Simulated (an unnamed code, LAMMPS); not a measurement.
## Σ51 (1 1 10) [1-10] symmetric tilt, annealed from start 1, in Si (diamond structure)

Cell 39.06 × 15.47 × 26.42 Å, Si768, 768 atoms. Prepared with modified Tersoff potential of Kumagai et al. (Si.tersoff.mod) (LAMMPS): 40 ps at 1250 K, cooling over 40 ps and minimisation with the cell free along the normal, at the potential's lattice parameter; then scaled to the PBE one. 

These are PBE, support functions at accuracy medium on the grid of 420 eV (PAW; the unnamed code) values and carry that method's errors.

Basis: localised support functions (accuracy medium) on a full density matrix. k-points: zone centre alone; occupations: Fermi-Dirac, 0.020 eV; spin polarisation not allowed. Scalar-relativistic, no spin-orbit coupling.

```json
{
 "energy over the perfect crystal(s), per atom": "82 meV/atom",
 "boundary energy (mean of two; the reference samples k-space alike but not identically)": "0.84 J/m²",
 "electronic_character_of_the_cell": "no gap resolved at this smearing",
 "coordination (neighbours within 2.822 Å)": "0.3 % 3-fold, 96.9 % 4-fold, 2.9 % 5-fold",
 "Si-Si bonds, mean ± spread": "2.385 ± 0.058 Å",
 "bond angles, mean ± spread": "109.2° ± 8.1°",
 "pressure": "-0.63 GPa",
 "cost_of_the_final_run": "around 70 core-minutes (rough), 15 SCF iterations, 16 GiB"
}
```
